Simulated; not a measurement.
Consider ZnGeP2 in the chalcopyrite structure (space group I-42d, No. 122; a = 5.424 Å, c = 10.709 Å). Axes: x, y, z lie along a, b, c of the conventional cell.

One thing is altered: tensile biaxial strain of 3.58 % in the plane normal to [001], as in epitaxy on a mismatched substrate; the out-of-plane cell vector and the atoms relax.

Levels (PAW): PBEsol (420 eV, no spin-orbit coupling); HSE06 (420 eV, no SOC).

The geometry is relaxed with PBEsol.

- PBEsol band gap: 0.76 eV

Task: How does going to HSE06 change the band gap?

Result: The band gap increases by 0.78 eV, from 0.76 eV to 1.54 eV.

Single points use the geometry relaxed with PBEsol. The hybrid gap comes from the SCF mesh plus the semilocal run's edge points and a few special points and is an upper bound. Whether these cells are dynamically stable was not tested.
